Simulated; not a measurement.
Input and output of a zone-centre phonon calculation for AlH₃ (R-3c, 8 atoms in the cell).

Method of the run: LDA (PW92), default PAW files made with PBE (plane waves).

```
CELL_PARAMETERS angstrom
      2.21472     1.27867     3.92305
     -2.21472     1.27867     3.92305
      0.00000    -2.55734     3.92305
ATOMIC_POSITIONS crystal
  Al 0.00000 0.00000 0.00000
  Al 0.50000 0.50000 0.50000
  H  0.88262 0.25000 0.61738
  H  0.11738 0.75000 0.38262
  H  0.61738 0.88262 0.25000
  H  0.38262 0.11738 0.75000
  H  0.25000 0.61738 0.88262
  H  0.75000 0.38262 0.11738
```

Reference input (self-consistent single point, DFT, LDA (PW92), plane waves, default PAW files made with PBE): basis.ecutwfc = 420 eV; kpoints.mp_grid.grid = 7 7 7; hamiltonian.xc = lda; hamiltonian.pseudopotentials = {kind: paw} (the program's default PAW files); scf.occupations.method = fixed. This run's input differs from it in these lines:

```diff
@@ -27,6 +27,8 @@
     method: fixed
-output:
-  forces: true
-  eigenvalues: true
-  stress: true
+  convergence:
+    dr2_threshold: 1.0e-03 eV
+phonons:
+  method: dfpt
+  dielectric: true
+  rigid_motions: translations
```

Output (repeated stretches shortened):

```
SCF iter   1: F=—  HF=-1119.676459 eV  |F-HF|=—  |Δ(HF+E_count)|=         —  Δρ=1.26e-2  dr2=7.06e-2  ethr=1.77e-3  ⟨swp⟩=4.9  Hψ=12590  notcnv=0  defer=909
all-band conjugate gradients solve this SCF's bands
preconditioner: auto → none
SCF iter   2: F=—  HF=-1119.651845 eV  |F-HF|=—  |Δ(HF+E_count)|=   2.46e-2  Δρ=4.12e-3  dr2=7.52e-3  ethr=5.89e-4  ⟨swp⟩=2.0  Hψ=4003  notcnv=0  defer=1023
   [... lines left out ...]
iter 5 did not close the SCF: its close was put off for the readings that it lacked (scf_convergence_deferred on its scf_iter line)
SCF iter   5: F=-1119.649047 eV  HF=-1119.649047 eV  |F-HF|=7.92e-10  |Δ(HF+E_count)|=   3.90e-8  Δρ=2.62e-6  dr2=3.29e-9  ethr=2.29e-9  ⟨swp⟩=2.0  Hψ=3038  notcnv=0  defer=1029
SCF iter   6: F=-1119.649047 eV  HF=-1119.649047 eV  |F-HF|=3.64e-12  |Δ(HF+E_count)|=   1.04e-9  Δρ=1.42e-7  dr2=8.18e-12  ethr=2.74e-11  ⟨swp⟩=9.3  Hψ=20125  notcnv=0
SCF 1 converged in 6 iterations: F = -1119.649047 eV  dr2 = 8.18e-12
DFPT response loops at Γ: preconditioner auto → none (the input reference at scf.mixing.eps_inf says where Resta's filter doesn't serve); β = 0.50 …
── the response to a field inside a basis, on 8×8×8 k-points: an SCF that follows is theirs, and a resumed run solves both again ──
Crystal: 8 atoms, lattice volume = 66.658 Å³
Bands: 7, of which v1, the nominal top of the filled ones, is band 6 counted from 1 (5 counted from 0)
k-points: 60 of 512
Initial density: handed on by an earlier stage of this run
Initial wavefunctions: pseudopotential atomic-orbital guess (no wavefunctions were taken with the density)
Eigensolver: Dense (60 Hₖ)
   [... lines left out ...]
Free energy (F): -1119.649047 eV
Fermi energy:    1.109358 eV
   [... lines left out ...]
  optical modes at Γ + LO–TO along q̂ = [0.0000, 1.0000, 0.0000]:
      ω (cm⁻¹)  modes    IR ((D/Å)²/amu)
        294.77      1             6.6697
        328.53      1             1.4530
        354.41      1             0.0000
   [... 15 lines left out ...]
  optical modes at Γ + LO–TO along q̂ = [0.0000, 0.0000, 1.0000]:
      ω (cm⁻¹)  modes    IR ((D/Å)²/amu)
        294.77      2            13.3394
        354.41      1             0.0000
        457.03      2             0.0000
   [... 11 lines left out ...]
```

The run's two SCFs took 9 iterations in all. The threshold in force was 1e-7 eV, not the looser 1e-3 eV set in the input.  The full log also holds: “iter 4 did not close the SCF: its close was put off for the readings that it lacked (scf_convergence_deferred on its scf_iter line)”.

Summary of the result:
| Quantity | Value |
|---|---|
| Free energy E − TS (on the zero of these files) | -1119.6490 eV |
| Top of the valence band (on the code's own zero) | 1.11 eV |
| Gap on the k-point mesh | 2.05 eV |
| Zone-centre frequencies (cm⁻¹; negative means imaginary) | 0, 0, 0, 295, 295, 354, 457, 457, 518, 584, 584, 736, 821, 851, 851, 917, 997, 997, 1551, 1551, 1720, 1751, 1751, 1985 |
| ε∞ (xx, yy, zz), from the field response on 8×8×8 k-points, with an error of about 0.014 by the code's own estimate | 4.80, 4.80, 5.03 |
| Born charges from the same response (mean of the diagonal, e) | Al 2.67, Al 2.67, H -0.89, H -0.89, H -0.89, H -0.89, H -0.89, H -0.89 |

The starting cell comes from a database of computed structures (which also holds hypothetical and non-ambient phases and stackings), without a prior relaxation at this level. Its lattice was rescaled by up to half a per cent. The frequencies listed for the zone centre hold no LO-TO term.

Cost on one core of a shared machine: roughly 70 s.

Keys are those of the program.
